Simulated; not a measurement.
Seebeck coefficient (μV/K, mean over directions) of n-type hexagonal diamond (lonsdaleite, C, P6_3/mmc; not graphite) against carrier density, the program with r2SCAN, rigid bands. Computed gap 3.57 eV; densities at which minority carriers matter at this gap, or further valleys turn the trend, are left out. Conductivity mass 0.37 mₑ (harmonic mean over directions), N_c = 1.2e19 cm⁻³ at 300 K.

| electron density | 300 K | 500 K | 800 K |
|---|---|---|---|
| 1e16 cm⁻³ | -826 | -892 | -953 |
| 1e17 cm⁻³ | -627 | -694 | -755 |
| 1e18 cm⁻³ | -430 | (withheld) | -556 |
| 3e18 cm⁻³ | -336 | -401 | -462 |
| 1e19 cm⁻³ | -237 | -300 | -359 |
| 3e19 cm⁻³ | -153 | -211 | (withheld) |
| 1e20 cm⁻³ | -81 | -125 | (withheld) |
| 3e20 cm⁻³ | -41 | -67 | -102 |
| 1e21 cm⁻³ | -19 | -31 | -49 |

### Question
Complete the blanks.

### Answer

- 1e18 cm⁻³, 500 K: -495
- 3e19 cm⁻³, 800 K: -268
- 1e20 cm⁻³, 800 K: -173

Rigid bands with a gap fixed in temperature, one relaxation time for all states, no polarons or phonon drag, and whether or not such doping can be reached. Spin-orbit coupling is left out. Geometry: cell and atoms relaxed with PBEsol.
